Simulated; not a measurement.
Start from NaCl in the rock salt structure (space group Fm-3m, No. 225; a = 5.6956 Å).

(Cell as relaxed with PBE.)

Levels (PAW, earlier PAW set): PBE (420 eV, without spin-orbit coupling); PBEsol (420 eV, without spin-orbit coupling).

Each level relaxes its own structure.

```json
[
 {"base": "volume per atom", "PBE": "23.10 Å³", "PBEsol": "21.97 Å³"},
 {"base": "lattice parameter a", "PBE": "10.763 bohr", "PBEsol": "10.585 bohr"},
 {"base": "band gap", "PBE": "5.00 eV", "PBEsol": "5.01 eV"}
]
```

The change: cell and atoms relaxed at a pressure of 15 GPa.

| quantity | PBE | PBEsol |
|---|---|---|
| hole mass (degenerate bands, along [100]) | 0.50, 2.1, 2.1 mₑ (at Γ) | 0.47, 1.9, 1.9 mₑ (at Γ) |
| shortest interatomic distance | 4.854 bohr | 4.803 bohr |
| band gap | 6.44 eV | 6.40 eV |
| shift of the gap caused by the change | +1.44 eV | +1.39 eV |

PBE's shortest interatomic distance lies 0.0515 bohr above PBEsol's (1.1 %); PBE's band gap lies 0.04 eV above PBEsol's; PBE's shift of the gap caused by the change lies 0.056 eV above PBEsol's. Neither level is exact; PBEsol is the comparison here, not a measurement.

Load acts through the strain it causes; cell and atoms are relaxed under it. Masses are band curvatures over ±0.01 Å⁻¹ around the edge. No phonon test of stability was made. No other phases were tried under pressure.
